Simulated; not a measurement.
Surface energy of the (111) surface of fcc Rh in its 1x1 cell, outermost plane spacing 2.21 Å in the ideal cut, worked from total energies, which count from the potentials' own zero.

Method: PBE (plane waves to 420 eV, PAW).

Slab: 3 atoms, 4.4 Å thick at the start (thin: gaps and levels are the slab's own); k 16x16x1, smearing 0.1 eV, dipole-corrected; all atoms relaxed; symmetry of the start imposed; no spin, no spin-orbit, no U.

| quantity | value |
|---|---|
| slab, Rh3 | -19207.0501 eV |
| bulk cell, Rh, on the slab's in-plane mesh | -6402.8889 eV |
| area of one face | 6.352 Å² |

Q: What surface energy follows, as the mean over the slab's two faces?

A: the slab holds N = 3 bulk cells, so E(slab) − N·E(bulk) = 1.617 eV. Divided by 2A = 12.70 Å² this is 127.3 meV/Å², and with 1 eV/Å² = 16.02 J/m², γ = 2.04 J/m².
